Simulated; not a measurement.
# Pb, pressure series

Take Pb in the fcc (Cu type) structure (space group Fm-3m, No. 225; a = 5.0341 Å) as the base.

Cell and atoms are relaxed at each pressure.

Levels (PAW, earlier PAW set): PBE (420 eV, without spin-orbit coupling); r2SCAN (500 eV, scalar-relativistic without spin-orbit coupling).

The base cell above is that of PBE; each level relaxes its own structures.

| case | shortest interatomic distance, PBE | shortest interatomic distance, r2SCAN |
|---|---|---|
| pressure −2 GPa | 3.629 Å | 3.588 Å |
| pressure −1 GPa | 3.591 Å | 3.556 Å |
| pressure 1.8 GPa | 3.513 Å | 3.487 Å |
| pressure 4.2 GPa | 3.462 Å | [?] |
| pressure 9 GPa | 3.384 Å | [?] |
| pressure 18 GPa | 3.281 Å | 3.270 Å |
| pressure 30 GPa | 3.187 Å | 3.179 Å |
| pressure 45 GPa | 3.104 Å | [?] |
| pressure 60 GPa | 3.042 Å | [?] |

Task: What belongs in the blanks?

Result: 
- pressure 4.2 GPa, shortest interatomic distance, r2SCAN: 3.441 Å
- pressure 9 GPa, shortest interatomic distance, r2SCAN: 3.367 Å
- pressure 45 GPa, shortest interatomic distance, r2SCAN: 3.099 Å
- pressure 60 GPa, shortest interatomic distance, r2SCAN: 3.038 Å

PBE lies above r2SCAN in every row, by 0.004 Å to 0.041 Å. They put the cases in the same order.

Load acts through the strain it causes; cell and atoms are relaxed under it. Stability against distortions was not tested. Measured, Pb leaves this structure (for hcp) near 14 GPa (room temperature; as listed in arXiv:1906.07825).
